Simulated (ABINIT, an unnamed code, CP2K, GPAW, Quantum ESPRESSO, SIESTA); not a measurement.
## Code comparison for Cu3N (Pm-3m, 4 atoms in the cell)

Self-consistent single point, at a second geometry (lattice scaled by 0.98). First geometry:

```yaml
crystal:
  lattice:
    - [3.74986, 0.00000, 0.00000]
    - [0.00000, 3.74986, 0.00000]
    - [0.00000, 0.00000, 3.74986]
  atoms:
    - { symbol: Cu, position: [0.00000, 0.00000, 0.50000] }
    - { symbol: Cu, position: [0.50000, 0.00000, 0.00000] }
    - { symbol: Cu, position: [0.00000, 0.50000, 0.00000] }
    - { symbol: N, position: [0.00000, 0.00000, 0.00000] }
```

Shared settings, as the unnamed code writes them: kpoints.mp_grid.grid = 6 6 6; scf.occupations.method = fermi_dirac; scf.occupations.width = 0.01 Ry. Potentials and cutoffs stand in the table.

```
code                                                                                                                                model  ΔF from the first geometry (meV/atom)  pressure (GPa)       cutoff
----------------  -----------------------------------------------------------------------------------------------------------------------  -------------------------------------  --------------  -----------
unnamed                                                                                                            PBE, default PAW files                                   63.2           18.30      default
GPAW                                                                                         PBE, GPAW PAW datasets PBE (gpaw-data 1.0.1)                                   78.1               –       950 eV
CP2K                                                              PBE, GPW, DZVP-MOLOPT-SR-GTH basis, GTH-PBE potentials (GTH_POTENTIALS)                                   78.6           22.05  grid 600 Ry
Quantum ESPRESSO                                                                        PBE, SSSP 1.1.2 efficiency (PBE) pseudopotentials                                   65.5           17.95        50 Ry
SIESTA            GGA PBE, numerical atomic orbitals DZP, PseudoDojo PBE standard norm-conserving potentials (rewritten from UPF to PSML)                                   68.6           19.94  grid 300 Ry
ABINIT                                                                                                        PBE, PAW (JTH v2.0 PBE PAW)                                   64.7           18.51        60 Ry
```

For Quantum ESPRESSO (by 0.9 GPa) the energy change implies a higher mean pressure, against the two pressures, than for the other programs: a sign of finite-basis (Pulay) stress.

A dash marks a value that a program does not give, or that is left out as unsure.

No clean gap comes from the unnamed code, GPAW, CP2K, Quantum ESPRESSO, SIESTA and ABINIT: levels at the Fermi energy touch, overlap or are partly filled at this smearing.

On the unnamed code's run: spin polarisation is off.

The spread over the programs that give each value: ΔF from the first geometry within 15.4 meV/atom; pressure within 4.10 GPa.

CP2K and SIESTA use small atom-centred bases, whose incompleteness enters pressures, forces and empty levels differently from a plane-wave cutoff. The unnamed code's pressure is given at a fixed set of plane waves, as the other plane-wave codes print theirs; with its correction for the finite basis it is 18.57 GPa (the shift of 0.27 GPa shows how far the cutoff is from converged). The pressure of GPAW is left out: its cutoff lies under the one at which its stress was checked. In the pressure, CP2K (by 3.76) and SIESTA (by 1.64) lie more than 1 GPa from the median of the plane-wave programs.

The starting cell comes from a database of computed structures (which also holds hypothetical and non-ambient phases and stackings), without a prior relaxation at this level. Its lattice was rescaled by a random factor within 2.5 % of one. For this run, on top of that: lattice scaled by 0.98.

Left out of this page: Elk (not drawn, or without a comparable value); FLEUR (with a known weakness of the program).

Keys are those of the unnamed code.
